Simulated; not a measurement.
# Generalised stacking-fault line: Hf (hcp), prismatic {10-10} plane, cut in the gap of 0.92 Å, slip along 1/3<11-20>

Computed with PBE (plane waves to 420 eV, PAW).

One fault in a tilted periodic cell of 12 layers (16.649 Å high, held); atoms relax along the normal alone, which with the held height raises the peaks somewhat. Slip vector 3.204 Å long. k-points: Γ-centred 13×8×3 mesh; occupations: Fermi-Dirac, 0.10 eV; spin polarisation not allowed. Spin-orbit coupling is left out.

```
fraction of slip | γ (mJ/m²)
    0.000 |  0
    0.083 | ### 160
    0.167 | ########### 540
    0.250 | ################### 923
    0.333 | ######################### 1209
    0.417 | ############################# 1377
    0.500 | ############################## 1425
    0.583 | ############################# 1377
    0.667 | ######################### 1209
    0.750 | ################### 923
    0.833 | ########### 540
    0.917 | ### 160
```

```yaml
highest_fault_energy_on_the_line: 1420 mJ/m² at 0.50 of the slip
inner minima (faults that can rest on this line): none on the points computed
steepest rise (ideal shear stress of rigid slip, from neighbouring points): 14 GPa
pressure_of_the_held_cell_at_the_peak: 1.69 GPa
```
